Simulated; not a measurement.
System: interstitial O in MoN (P-6m2) (neutral cell). The step: several atoms move together, O the farthest; the atom moves 2.70 Å along (0.00, 0.02, 0.95) of the unit cell; the moving atom starts with neighbours 3 Mo at 1.90; 2 N at 2.36, N at 2.38, 3 N at 2.40 Å and ends with 3 Mo at 1.90; 2 N at 2.36, N at 2.38, 3 N at 2.40 Å. A PBE band (plane-wave PAW, a 2×2×2 k-point mesh shifted by half a step along c, 54 host sites, 138 SCF runs with any check of the saddle's order, static, no finite-size correction) gives a forward barrier of 1.36 eV. The saddle point's order was not checked. The host's phase is taken as given; its stability against other phases was not computed. Sites that were not tried may lie lower.

Single points at the band's start and saddle point can refine it. Rough cost of one point, in units of the band's mean SCF on the same machine:

```tsv
Level	Cost of one point
PBE, a 4×4×4 k-point mesh shifted by half a step along c	about 8
r2SCAN at 500 eV, a 2×2×2 k-point mesh shifted by half a step along c	about 3
```

Q: Which of these move the barrier by more than 0.1 eV, and how far does each move it?

A: PBE, a 4×4×4 k-point mesh shifted by half a step along c: +0.05 eV; r2SCAN at 500 eV, a 2×2×2 k-point mesh shifted by half a step along c: +0.12 eV. Each functional is compared with PBE at the same k-points.

The program is a quantum-chemistry and plane-wave code.
